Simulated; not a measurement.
Consider NaCl in the rock salt structure (space group Fm-3m, No. 225).

```yaml
crystal:
  lattice:
    - [0.00000, 2.84777, 2.84777]
    - [2.84777, 0.00000, 2.84777]
    - [2.84777, 2.84777, 0.00000]
  atoms:
    - { symbol: Na, position: [0.00000, 0.00000, 0.00000] }
    - { symbol: Cl, position: [0.50000, 0.50000, 0.50000] }
```

Cartesian axes are those of the cell as printed.

Calculations: PBE (PAW; 420 eV plane waves; no SOC).

Base values:

| Property | Value |
|---|---|
| Band gap | 5.00 eV |
| Gap character | direct at Γ |
| Valence-band top at Γ | 0.00, 0.00, 0.00 eV |

One thing is altered: tensor shear ε_xy = +0.29 % (engineering shear γ = 0.0058), atoms relaxed at fixed cell.

### Question
Predict the new stress.

### Answer
The stress (xx, yy, zz, yz, xz, xy; compression positive) amounts to (0.00, 0.00, 0.00, 0.00, 0.00, -0.07) GPa.

### Question
How does this affect the band gap?

### Answer
The band gap drops by 0.01 eV, from 5.00 eV to 4.99 eV.

### Question
Predict the new gap character.

### Answer
The gap character stays direct at Γ.

### Question
Estimate the effect on the valence-band top at Γ.

### Answer
The valence-band top at Γ (three highest levels, from the VBM) becomes 0.00, -0.01, -0.02 eV (base: 0.00, 0.00, 0.00 eV).

The cells carry an imposed strain or load. Stability against distortions was not tested. Labels are those of the standard path for the cell's own space group.
